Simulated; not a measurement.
A calculation on GeS₂ (I-42d, No. 122, 6 atoms in the cell; start mp-7582) returned lattice constant a 5.456 Å, lattice parameter c 9.285 Å, cohesive energy 3.85 eV/atom.

Which level of theory produced these numbers?
A. HSE06
B. PBE0
C. r²SCAN+rVV10
D. PBE-D3(BJ)

D, PBE-D3(BJ)

The others give: r²SCAN+rVV10 5.546 Å, 9.092 Å, 3.80 eV/atom; HSE06 5.729 Å, 9.016 Å, 3.52 eV/atom; PBE0 5.719 Å, 9.012 Å, 3.51 eV/atom.

Unless a cell is named, each level is at its own relaxed cell (HSE06 24.66, PBE-D3(BJ) 23.03, PBE0 24.57, r²SCAN+rVV10 23.31 Å³/atom).

Caveats: the relaxation could not lower the start's symmetry, so the cell can be a saddle point above a distorted one (r²SCAN+rVV10, HSE06, PBE0, PBE-D3(BJ)). The program's density-functional and Hartree–Fock values are scalar-relativistic unless marked +SOC, with PAW data made under PBE.

A start named mp-… is a Materials Project structure, which need not be a measured phase.
